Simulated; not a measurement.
# Effective masses and thermopower of BN under load (space group Fmm2)

Given:

```yaml
crystal:
  lattice:
    - [0.00000, 3.23807, 2.16044]
    - [1.25135, 0.00000, 2.16044]
    - [1.25135, 3.23807, 0.00000]
  atoms:
    - { symbol: B, position: [0.00019, 0.00019, 0.99981] }
    - { symbol: N, position: [0.66651, 0.66651, 0.33349] }
```

All values below come from PBEsol+D3BJ, rigid bands (plane waves, PAW, scalar-relativistic). Condition of this run: uniaxial stress zz = 1 GPa (compression positive) (the target of the relaxation). How the cell was made: cell and atoms relaxed with PBEsol+d3bj, then loaded as said. This is layered BN in a hypothetical stacking held by symmetry: flat sheets normal to y, all oriented alike, each shifted by half an in-plane lattice vector from the next, unlike ordinary hexagonal BN. The load along z acts within the sheets.

```json
{
  "band_gap": "3.26 eV",
  "electron conductivity mass (300 K, dilute)": "2.4 (x), 0.75 (y), 0.22 (z) mₑ",
  "hole conductivity mass (300 K, dilute)": "0.83 (x), 1.81 (y), 0.67 (z) mₑ",
  "effective density of states N_c (300 K)": "1.5e19 cm⁻³",
  "effective density of states N_v (300 K)": "5.0e19 cm⁻³",
  "density_of_states_mass_electrons": "0.73 mₑ",
  "density_of_states_mass_holes": "1.58 mₑ",
  "Seebeck coefficient, n-type 1e19 cm⁻³, 300 K": "-257 μV/K",
  "best n-type power factor at 300 K for τ = 10 fs (best axis; densities from 1e16 to 1e21 cm⁻³ tried, whether or not they can be reached)": "11.7 μW/(cm·K²) at 1e20 cm⁻³",
  "Seebeck coefficient, p-type 1e19 cm⁻³, 300 K": "358 μV/K",
  "best p-type power factor at 300 K for τ = 10 fs (best axis; densities from 1e16 to 1e21 cm⁻³ tried, whether or not they can be reached)": "13.5 μW/(cm·K²) at 3e20 cm⁻³"
}
```

Rigid bands; masses and Seebeck coefficients take one relaxation time τ for all states and one kind of carrier; polarons and phonon drag are left out. Spin-orbit coupling is left out. Geometry: cell and atoms relaxed with PBEsol+D3(BJ).

PBEsol with a dispersion correction tends to overbind, so the cell can be several per cent short, in bad cases over ten, which usually narrows a gap: BN under load (space group Fmm2).
